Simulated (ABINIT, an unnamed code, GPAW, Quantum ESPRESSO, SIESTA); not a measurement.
## Code comparison for Mg₂Sn (Fm-3m, 3 atoms in the cell)

Self-consistent single point.

```xyz
3
Lattice="0.0000 3.3807 3.3807 3.3807 0.0000 3.3807 3.3807 3.3807 0.0000" Properties=species:S:1:pos:R:3 pbc="T T T"
Mg     1.6903     1.6903     1.6903
Mg     5.0710     5.0710     5.0710
Sn     0.0000     0.0000     0.0000
```

Shared settings, as the unnamed code writes them: kpoints.mp_grid.grid = 6 6 6; scf.occupations.method = fermi_dirac; scf.occupations.width = 0.02 eV. Potentials and cutoffs stand in the table.

| code | model | pressure (GPa) | cutoff |
|---|---|---|---|
| GPAW | PBE, GPAW PAW datasets PBE (gpaw-data 1.0.1) | 0.90 | 850 eV |
| SIESTA | GGA PBE, numerical atomic orbitals DZP, PseudoDojo PBE standard norm-conserving potentials (rewritten from UPF to PSML) | 2.99 | grid 300 Ry |
| ABINIT | PBE, norm-conserving pseudopotentials (PseudoDojo nc-sr-05 PBE standard) | 1.05 | 42 Ha |
| Quantum ESPRESSO | PBE, SSSP 1.1.2 efficiency (PBE) pseudopotentials | 0.89 | 40 Ry |
| unnamed code | PBE, default PAW files | 1.02 | default |

The spread over the programs that give each value: pressure within 2.10 GPa.

SIESTA uses small atom-centred bases, whose incompleteness enters pressures, forces and empty levels differently from a plane-wave cutoff. The unnamed code's pressure is given at a fixed set of plane waves, as the other plane-wave codes print theirs. In the pressure, SIESTA (by 2.03) lies more than 1 GPa from the median of the plane-wave programs.

On the base mesh (9 9 9) the same programs gave: the unnamed code pressure 1.03 GPa; Quantum ESPRESSO pressure 0.91 GPa; ABINIT pressure 1.06 GPa; GPAW pressure 0.91 GPa; SIESTA pressure 3.10 GPa.

The starting cell has typed, rounded lattice constants, without a prior relaxation at this level. Its lattice was rescaled by a random factor within 2.5 % of one.

Left out of this page: CP2K (on another mesh); Elk and FLEUR (not drawn, or without a comparable value).

Keys are those of the unnamed code.
